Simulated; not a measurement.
A self-consistent single point of ZnIr (P-6m2, 2 atoms in the cell) with the unnamed code.

Level of theory: LDA (PW92) with spin-orbit coupling, PAW files made with PBE (plane waves; the unnamed code).

```
ZnIr
1.0
    2.77718     0.00000     0.00000
   -1.38859     2.40511     0.00000
    0.00000     0.00000     4.16386
Zn Ir
1 1
Direct
  0.66667   0.33333   0.50000
  0.00000   0.00000   0.00000
```

Reference input (self-consistent single point, DFT, LDA (PW92), plane waves, PAW files made with PBE): basis.ecutwfc = 420 eV; kpoints.mp_grid.grid = 18 18 11; hamiltonian.xc = lda; hamiltonian.pseudopotentials = {kind: paw} (the program's default PAW files); scf.occupations.method = fermi_dirac; scf.occupations.width = 0.1 eV. This run's input differs from it in these lines:

Unnamed-code input:
```diff
@@ -15,3 +15,6 @@
   xc: lda
-  pseudopotentials: { paw: { folder: ./paw }, kind: paw }
+  pseudopotentials: { paw: { folder: ./paw }, kind: paw_fr }
+magnetization:
+  noncollinear: true
+  spin_orbit: true
 scf:
```

Log, with long lists cut:

```
SCF iter   1: F=—  HF=-14942.191958 eV  |F-HF|=—  |Δ(HF+E_count)|=         —  Δρ=6.61e-2  dr2=1.16e0  dr2_m=0.00e0 (ungated)  ethr=3.10e-3  |M|=0.00e0 ∫|m|=0.00e0 μB  |m|>n=0.0e0 m-floor=0.0e0 τ_xc=0.0e0  β_m=0.30  ⟨swp⟩=7.8  Hψ=45942  notcnv=0  defer=162
all-band conjugate gradients solve this SCF's bands
preconditioner: auto → none
   [... lines left out ...]
SCF iter   7: F=—  HF=-14941.886710 eV  |F-HF|=—  |Δ(HF+E_count)|=   1.19e-6  Δρ=5.55e-5  dr2=1.96e-6  dr2_m=0.00e0 (ungated)  ethr=3.35e-8  |M|=0.00e0 ∫|m|=0.00e0 μB  |m|>n=0.0e0 m-floor=0.0e0 τ_xc=0.0e0  β_m=0.58  ⟨swp⟩=2.0  Hψ=12456  notcnv=0  defer=512
SCF iter   8: F=-14941.886709 eV  HF=-14941.886709 eV  |F-HF|=1.07e-8  |Δ(HF+E_count)|=   4.17e-7  Δρ=7.32e-6  dr2=1.67e-8  dr2_m=0.00e0 (ungated)  ethr=3.45e-10  |M|=0.00e0 ∫|m|=0.00e0 μB  |m|>n=0.0e0 m-floor=0.0e0 τ_xc=0.0e0  ⟨swp⟩=9.0  Hψ=39131  notcnv=0
SCF 1 converged in 8 iterations: F = -14941.886709 eV  dr2 = 1.67e-8
Magnetization: |M| = 0.0000 μB,  M = (+0.0000, +0.0000, +0.0000) μB
Absolute magnetization: 0.0000 μB (∫|m|)
  site 0: m = (+0.0000, +0.0000, +0.0000) μB, |m| = 0.0000 μB  (R = 1.08 Å)
  site 1: m = (+0.0000, +0.0000, +0.0000) μB, |m| = 0.0000 μB  (R = 1.08 Å)
Free energy (F): -14941.886709 eV
Internal energy: -14941.851699 eV  (E = F + TS)
E sigma→0 (E₀):  -14941.869204 eV
Entropy (-TS):   -0.035010 eV (-17.505 meV/atom)
Fermi energy:    18.367959 eV
--- Forces (eV/Å), atoms counted from 1 ---
  atom   1  Zn     0.00000000     0.00000000     0.00000000
  atom   2  Ir     0.00000000    -0.00000000     0.00000000
--- Stress (GPa, compression-positive) ---
       -9.503444      -0.000000       0.000000
        0.000000      -9.503444       0.000000
        0.000000       0.000000      -7.502360
  P = ⅓ Tr σ = -8.8364 GPa (-88.364 kbar)
  The stress holds the Pulay correction. Without it, at fixed plane waves, as pw.x and ABINIT print it: P = -9.0100 GPa
```

The run converged in 8 iterations. Against the reference run the pressure goes from -9.11 to -8.84 GPa.

The starting cell comes from a database of computed structures (which also holds hypothetical and non-ambient phases and stackings), without a prior relaxation at this level. With a pressure of about -9 GPa the cell is away from its equilibrium volume at this level. The unnamed code's pressure includes its estimate of the finite-basis (Pulay) stress.
